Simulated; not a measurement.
For wurtzite BN (high-pressure phase), LDA (plane waves, PAW) gives:

* **lattice parameter a**: 2.523 Å
* **c axis length**: 4.175 Å
* **cohesive energy**: 8.03 eV/atom
* **band gap at a fixed published cell (5.85 Å³/atom)**: 4.99 eV
* **elastic constant C11**: 988 GPa
* **elastic constant C44**: 345 GPa
* **Voigt–Reuss–Hill shear modulus**: 404 GPa

Q: What does HSE06 (PAW) give for the same quantities?

A: 
- lattice constant a: 2.535 Å (increases by 0.5 %)
- lattice parameter c: 4.191 Å (increases by 0.4 %)
- cohesive energy: 6.83 eV/atom (decreases by 1.20 eV/atom)
- band gap at the same published cell (5.85 Å³/atom): 6.54 eV (rises by 1.55 eV)
- elastic constant C11: 1000 GPa (goes up by 1.2 %)
- elastic constant C44: 357 GPa (grows by 3.5 %)
- Voigt–Reuss–Hill shear modulus: 413 GPa (grows by 2.2 %)

For comparison: lattice constant a 2.55 Å (measured, temperature not stated, no zero-point or thermal correction; as tabulated in Doll et al. (2008), arXiv:0810.5476); lattice parameter c 4.2 Å (measured, temperature not stated, no zero-point or thermal correction; as tabulated in Doll et al. (2008), arXiv:0810.5476).

Changes are worked out from the printed values.

Unless a cell is named, each level is at its own relaxed cell (LDA 5.76, HSE06 5.83 Å³/atom).

Density-functional gaps are differences of (generalised) Kohn–Sham levels.

The program's density-functional and Hartree–Fock values are scalar-relativistic unless marked +SOC, with PAW data made under PBE.
